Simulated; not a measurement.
Defect migration in rock-salt TaC: Cu-vacancy pair (Cu on one host Ta site, one Ta site vacant), neutral cell. The step: one Ta atom jumps into the vacancy from a nearby Ta site (Cu-vacancy distance between ideal sites 5.48 Å throughout); the atom moves 3.02 Å along (-0.48, 0.48, 0.00) of the unit cell; the moving atom starts with neighbours C at 2.18, C at 2.19, 2 C at 2.24, C at 2.28, C at 2.30 Å and ends with C at 2.18, C at 2.19, 2 C at 2.24, C at 2.28, C at 2.30 Å. A PBE band (plane-wave PAW, a 3×3×3 k-point mesh shifted by half a step, 64 host sites, 62 SCF runs with any check of the saddle's order, static, no finite-size correction) gives a forward barrier of 5.18 eV. The saddle point's order was not checked. Forms of the defect that were not tried may lie lower.

Single points at the band's start and saddle point can refine it. Rough cost of one point, in units of the band's mean SCF on the same machine:

```csv
Level,Cost of one point
"PBE, a 4×4×4 k-point mesh shifted by half a step",about 3
"r2SCAN at 500 eV, a 3×3×3 k-point mesh shifted by half a step",about 3
```

Problem. Which of these move the barrier by more than 0.1 eV, and how far does each move it?

Solution. PBE, a 4×4×4 k-point mesh shifted by half a step: +0.03 eV; r2SCAN at 500 eV, a 3×3×3 k-point mesh shifted by half a step: -0.12 eV. Each functional is compared with PBE at the same k-points.

The program is a quantum-chemistry and plane-wave code.
